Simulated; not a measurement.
Start from LiNbO3 (space group R3c, No. 161).

```
CELL_PARAMETERS angstrom
      2.59494     1.49819     4.67151
     -2.59494     1.49819     4.67151
      0.00000    -2.99637     4.67151
ATOMIC_POSITIONS crystal
  Li 0.28074 0.28074 0.28074
  Li 0.78074 0.78074 0.78074
  Nb 0.99950 0.99950 0.99950
  Nb 0.49950 0.49950 0.49950
  O  0.10960 0.35709 0.72016
  O  0.72016 0.10960 0.35709
  O  0.35709 0.72016 0.10960
  O  0.22016 0.85709 0.60960
  O  0.85709 0.60960 0.22016
  O  0.60960 0.22016 0.85709
```

Cartesian axes are those of the cell as printed.

All numbers come from plane-wave PAW DFT at the PBE level (unnamed code 420 eV), without spin-orbit coupling.

Strains are applied to the cell and any free atomic positions relax.

One change was made to it. Results:

| quantity | base | after |
|---|---|---|
| energy relative to the base (free energy F) | 0 meV/atom | +6.0 meV/atom |
| band gap | 3.54 eV | 3.51 eV |
| largest internal atomic displacement | – | 0.043 Å |

Name the change that was made.
A) uniaxial strain ε_xx = −1.50 %
B) uniaxial strain ε_xx = −0.75 %
C) uniaxial strain ε_xx = −3.00 %

C, uniaxial strain ε_xx = −3.00 %. For comparison, the energy relative to the base in the other runs: uniaxial strain ε_xx = −1.50 % gives +1.5 meV/atom; uniaxial strain ε_xx = −0.75 % gives +0.4 meV/atom.

Whether these cells are dynamically stable was not tested.
